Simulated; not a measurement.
Slab thickness and the (0001) surface of TiB2: the same face, mesh and vacuum, all atoms relaxed in the 1x1 cell under the symmetry of the ideal cut; the real face may buckle or reconstruct. Each slab ends in Ti on top and in B at the bottom, so γ is the mean of two unlike faces, and the work function is that of the Ti face.

These are PBE (plane waves to 420 eV, PAW) values and carry that method's errors. The costs come from shared cores, and their scatter hides the trend with thickness.

```tsv
atoms	thickness (Å)	γ (J/m²)	work function, top face (eV)	rough cost
6	4.7	?	?	around 22 core-seconds (rough)
9	7.9	4.16	4.64	roughly 40 core-seconds
12	11.1	4.17	4.64	roughly 3.0 core-minutes
15	14.4	4.16	4.65	roughly 90 core-seconds
18	17.6	4.17	4.65	about 110 core-seconds (a rough figure)
```

Q: What belongs in the gaps?

A: 
- 6, γ (J/m²): 4.20
- 6, work function, top face (eV): 4.58
